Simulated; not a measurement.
Start from Na in the bcc (W type) structure (space group Im-3m, No. 229; a = 4.1707 Å).

The change: every Na is replaced by Li, then cell and atoms are relaxed.

Levels (PAW): PBEsol (420 eV, without spin-orbit coupling); r2SCAN (500 eV, no spin-orbit coupling).

The geometry is relaxed with PBEsol.

| Property | Value |
|---|---|
| PBEsol pressure | 0.0 GPa |

Task: What does r2SCAN give at this geometry for the pressure?

Result: The pressure goes from zero to 0.5 GPa.

Single points use the geometry relaxed with PBEsol. Their cutoffs differ, which shifts pressures a little. Whether these cells are dynamically stable was not tested.
